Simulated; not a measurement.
Base system: AlAs in the zinc blende structure (space group F-43m, No. 216; a = 5.6747 Å).

One thing is altered: full substitution Al → B, then cell and atoms are relaxed.

Levels (PAW): PBEsol (420 eV, scalar-relativistic without spin-orbit coupling); r2SCAN (500 eV, no spin-orbit coupling); HSE06 (420 eV, without spin-orbit coupling).

At the geometry relaxed with PBEsol, these levels gave the following band gaps, in shuffled order: (a) 1.37 eV, (b) 1.82 eV, (c) 1.08 eV.

Question: Match each gap to its level.

Answer: (a) r2SCAN; (b) HSE06; (c) PBEsol.

Single points use the geometry relaxed with PBEsol. HSE06 gaps are upper bounds (no full band path). Stability against distortions was not tested.
